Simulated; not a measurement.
**Short convergence ladders for Bi2Se3 (R3m, 5 atoms in the cell)**

```xyz
5
Lattice="9.6693 -2.0804 0.0000 9.6693 2.0804 0.0000 9.2217 0.0000 3.5754" Properties=species:S:1:pos:R:3 pbc="T T T"
Bi    11.5023     0.0000     1.4399
Bi    17.1076     0.0000     2.1416
Se     0.0000     0.0000     0.0000
Se     6.0548     0.0000     0.7580
Se    22.5055     0.0000     2.8174
```

Base method: PBE (plane waves, PAW).

Base settings: basis.ecutwfc = 420 eV; kpoints.mp_grid.grid = 4 4 4; hamiltonian.xc = pbe; hamiltonian.pseudopotentials = {kind: paw} (the program's default PAW files); scf.occupations.method = fermi_dirac; scf.occupations.width = 0.02 eV.

The count of work is k-points × plane waves × bands × iterations; it is no time. 

**The cutoff for other potential files**

Level: DFT, PBE, plane waves, harder PAW files (source: dft).

In this ladder: hamiltonian.pseudopotentials = {kind: paw, source: dft}.

The second cell is the first with its lattice scaled by 0.98.

The mesh stays at the base's, so the ladder's end is converged at best in this setting alone.

The first pressure column holds the program's estimate of the finite-basis (Pulay) stress, which hides part of the cutoff error; the other is without it.

Only quantities that move along the ladder and can be compared are tabulated.

| basis.ecutwfc | free energy less the last step's (meV/atom) | energy of the compressed cell less the first (meV/atom) | pressure (GPa) | pressure without the Pulay estimate (GPa) | largest difference of a force vector from the last step's (eV/Å) | count of work / last |
|---|---|---|---|---|---|---|
| 260 eV | 11197.92 | -113.33 | 1.47 | -294.02 | 0.223 | 0.11 |
| 320 eV | 2111.97 | 33.95 | 1.92 | -70.21 | 0.016 | 0.14 |
| 405 eV | 142.73 | 41.78 | 1.87 | -5.71 | 0.001 | 0.20 |
| 495 eV | 3.42 | 42.57 | 1.92 | 1.62 | 0.000 | 0.28 |
| 580 eV | 0.23 | 42.60 | 1.92 | 1.92 | 0.000 | 0.35 |
| 695 eV | 0.11 | 42.60 | 1.92 | 1.92 | 0.000 | 0.46 |
| 870 eV | 0.06 | 42.60 | 1.92 | 1.92 | 0.000 | 0.65 |
| 1160 eV | 0.00 | 42.60 | 1.92 | 1.92 | 0.000 | 1.0 |

Coarsest basis.ecutwfc that holds the energy of the compressed cell less the first within 0.5 meV/atom of the last step, with all finer ones: 495 eV, at 0.28 of the last step's count of work; the step before is off by 0.82 meV/atom.

Coarsest basis.ecutwfc that holds the pressure without the Pulay estimate within 0.5 GPa of the last step, with all finer ones: 495 eV, at 0.28 of the last step's count of work; the step before is off by 7.6 GPa.

Coarsest basis.ecutwfc that holds the forces within 0.02 eV/Å of the last step, with all finer ones: 320 eV, at 0.14 of the last step's count of work; the step before is off by 0.22 eV/Å.

The energy difference between the two cells stays within 1 meV/atom of the last step's from 405 eV on, the total only from 580 eV on: much of the error is common to both cells and cancels.

At the lowest cutoff the pressure without the Pulay estimate lies 296 GPa under the last step's, the usual sign of Pulay stress in an incomplete plane-wave basis.

**The density cutoff**

The mesh stays at the base's, so the ladder's end is converged at best in this setting alone.

Only quantities that move along the ladder and can be compared are tabulated.

```tsv
basis.ecutrho_ratio	free energy less the last step's (meV/atom)	pressure (GPa)
2	-3.09	2.02
3	-0.05	1.89
4	-0.01	1.89
5	0.00	1.89
6	0.00	1.89
8	0.00	1.89
10	0.00	1.89
12	0.00	1.89
16	0.00	1.89
```

Coarsest basis.ecutrho_ratio that holds the free energy within 2 meV/atom of the last step, with all finer ones: 3; the step before is off by 3.1 meV/atom.

Coarsest basis.ecutrho_ratio that holds the pressure within 0.1 GPa of the last step, with all finer ones: 3; the step before is off by 0.13 GPa.

On the base run: the starting cell has typed, rounded lattice constants, without a prior relaxation at this level. Its lattice was rescaled by up to half a per cent. One atom was moved a little off its site on purpose.

Keys are those of the program.
